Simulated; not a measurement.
## (Ge)10/(AlAs)6 zinc blende (110) superlattice on GaAs (the substrate's cell is 0.1 % off cubic on its mesh, so the two in-plane strains differ)

A (110) superlattice of 10 layers of Ge and 6 of AlAs (Ge in the diamond structure, AlAs in zinc blende), in-plane lattice that of GaAs; the cell holds Ge20Al6As6; the substrate's cell, relaxed on its own mesh, departs from cubic by 0.1 %.

Level of theory: PBE (plane waves to 420 eV, PAW). Spin–orbit coupling is left out; PBE gaps are too small against experiment. Its k-point mesh 8×6×1, Fermi–Dirac width 0.01 eV.

The period is 32.57 Å and the in-plane lattice vector comes out as 4.064 Å. The strain of bulk Ge held on this lattice, in plane and along the normal is -0.24 and -0.34 %, then +0.22 % and the strain of bulk AlAs held on this lattice, in plane and along the normal is +0.33 and +0.23 %, then -0.15 %. The PBE gap of the superlattice over the mesh and listed points off it comes out as 0.07 eV.

```xyz
32
Lattice="4.0642 0.0000 0.0000 0.0000 5.7418 0.0000 0.0000 0.0000 32.5723" Properties=species:S:1:pos:R:3 pbc="T T T"
Ge     0.0000     0.0021     0.0632
Ge     2.0321     1.4361    -0.0226
Ge     2.0321     2.7918     2.0600
Ge     0.0000     4.2304     2.0492
Ge     0.0000    -0.0626     4.0843
Ge     2.0321     1.3748     4.1025
Ge     2.0321     2.8082     6.1385
Ge     0.0000     4.2458     6.1262
Ge     0.0000    -0.0622     8.1668
Ge     2.0321     1.3756     8.1767
Ge     2.0321     2.8087    10.2161
Ge     0.0000     4.2464    10.2062
Ge     0.0000    -0.0627    12.2444
Ge     2.0321     1.3749    12.2567
Ge     2.0321     2.8083    14.2986
Ge     0.0000     4.2457    14.2804
Ge     0.0000    -0.0791    16.3229
Ge     2.0321     1.3596    16.3337
Ge     2.0321     2.8730    18.3197
Ge     0.0000     4.3070    18.4055
Al     0.0000     0.0614    20.4062
As     2.0321     1.5051    20.4219
Al     2.0321     2.9761    22.4346
As     0.0000     4.4036    22.4589
Al     0.0000     0.0956    24.4783
As     2.0321     1.5272    24.4531
Al     2.0321     2.9665    26.4769
As     0.0000     4.3980    26.5022
Al     0.0000     0.1052    28.5206
As     2.0321     1.5327    28.4964
Al     2.0321     2.9323    30.5490
As     0.0000     4.3760    30.5333
```
